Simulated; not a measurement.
## Point defect Ni_Ga in beta Ga2O3

Method: PBE, PAW (plane waves to 420 eV). Cell: 120 sites, 1×3×2 repeats of a cell of 20 atoms; final energies on a 2×2×2 shifted mesh. Site at the start: the Ga(2) site. Finite-size correction: monopole term and site-potential alignment. Dielectric constants: PBE linear response of the host. Host gap at this level: 2.01 eV. These values are not converged in cell size to better than tenths of an eV. PBE underestimates the host's gap, which shifts levels and can delocalise carriers. Spin–orbit coupling is left out, and no Hubbard U is applied to the open shells. Each state is the lowest found from its start.

Formation energies E_f are given with the Fermi level at the valence-band maximum. Chemical conditions: Ga-rich (Δμ(Ga) = 0.00 eV, Δμ(Ni) = -1.01 eV, bounded by Ga3Ni2 (P-3m1); only phases computed here count, gases as isolated molecules at 0 K); O-rich (Δμ(Ga) = -4.56 eV, Δμ(Ni) = -0.99 eV, bounded by NiO (Fm-3m); only phases computed here count, gases as isolated molecules at 0 K). Reference phases: Ga: alpha gallium, Ni: fcc Ni, ferromagnetic. The neutral defect's negative O-rich value would mean that nickel enters the host without limit. It shows that the bound on nickel is too loose here: PBE without a U binds NiO too weakly, and a ternary oxide may set a tighter bound. Don't read the O-rich values as real solubilities.

Charges with a result: +1, 0, −1, −2. Others weren't obtained, and one of them could lie lower, also by skipping a charge.

```csv
charge,moment (μB),point group,largest move off a lattice site (Å),image correction with alignment (eV),"E_f, Ga-rich (eV)","E_f, O-rich (eV)",above the lowest spin state (eV)
+1,not spin-polarised,Cs,0.10,0.14,3.50,-1.08,0.00
+1,0.0,Cs,0.10,0.14,3.50,-1.08,0.00
0,1.0,C1,0.10,0.00,4.26,-0.32,0.00
0,1.0,C1,0.10,0.00,4.26,-0.32,0.00
−1,2.0,Cs,0.08,0.14,5.71,1.13,0.00
−1*,not spin-polarised,–,0.08,–,–,–,1.12
−2†,2.0,–,0.08,0.48,–,–,0.00
```

* Another spin state of the same charge, higher in energy, for which no formation energy is given.

† Not settled in this cell, so no level is given: charge −2: a level filled in part, carriers not clearly localised, level within 0.1 eV of a band edge or past it.

Point groups are those of the whole cell at tolerances of 0.03 and 0.1 Å ("near" where only the looser one holds); none is given for unsettled states.

Starting moments that weren't kept: charge +1 began with 4 μB and ended with 0.0; charge 0 began with 3 μB and ended with 1.0; charge −2 began with 1 μB and ended with 2.0.

No other site or start that was run ended lower by more than 0.1 eV.

Transition levels above the valence-band maximum: ε(+1/0) = 0.75 eV; ε(0/−1) = 1.45 eV. With a charge missing or unsettled, these needn't be thermodynamic levels.

Flagged in the runs: a host whose relaxation on this sampling wasn't shown to rest.
